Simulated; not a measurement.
## Relaxation of the atoms of a (101) slab of ZrSe2 (cut from a parent of space group no. 164; 6 atoms in the cell) at several settings

```yaml
crystal:
  lattice:
    - [3.81115, 0.00000, 0.00000]
    - [1.90558, 7.20087, 0.00000]
    - [0.00000, 0.00000, 14.62730]
  atoms:
    - { symbol: Zr, position: [0.60761, 0.96086, 0.45491] }
    - { symbol: Zr, position: [0.24510, 0.73734, 0.65589] }
    - { symbol: Se, position: [0.20556, 0.84457, 0.34412] }
    - { symbol: Se, position: [0.45266, 0.29246, 0.37589] }
    - { symbol: Se, position: [0.78433, 0.62015, 0.54418] }
    - { symbol: Se, position: [0.07814, 0.06544, 0.57134] }
```

Base: PBE. Its settings: kpoints.mp_grid.grid = 5 3 1; hamiltonian.xc = pbe; hamiltonian.pseudopotentials = {kind: paw} (the program's default PAW files); scf.occupations.method = gaussian; scf.occupations.width = 0.136 eV.

Each line gives the change from the base single point and the result:

- atoms moved at random; relax: default → atoms; relax.f_tol: default → 0.03 eV/Å: pressure averaged over the cell with its vacuum 0.06 GPa; largest force (vector length) 0.015 eV/Å; relaxation steps 19; free energy against the base single point -668.9 meV/atom.
- atoms moved at random; relax: default → atoms; relax.f_tol: default → 0.005 eV/Å: pressure averaged over the cell with its vacuum 0.05 GPa; largest force (vector length) 0.003 eV/Å; relaxation steps 19; free energy against the base single point -668.9 meV/atom.
- atoms moved at random; relax: default → atoms; relax.f_tol: default → 0.1 eV/Å: pressure averaged over the cell with its vacuum 0.05 GPa; largest force (vector length) 0.038 eV/Å; relaxation steps 17; free energy against the base single point -668.8 meV/atom.

The starting cell comes from a database of computed structures (which also holds hypothetical and non-ambient phases and stackings), without a prior relaxation at this level. The slab is cut from that crystal, and its faces are unrelaxed in the base run. Its atoms were displaced at random. Spin polarisation is off, though cut faces can carry moments; the unrelaxed slab of the base run shows no gap, while the relaxed ones have a gap of about 0.68 eV on this k-mesh. The two faces of this cut differ, and no dipole correction was used. In the base run, forces exceed 1 eV/Å. The cut leaves a Zr atom bare on one face. In the relaxation to 0.03 eV/Å it sinks from a height of 0.66 to 0.52 of the cell, in between the Se atoms, so the large drop in energy is that of a rebuilt thin slab, not of a slight relaxation of its faces.

Keys are those of the program.
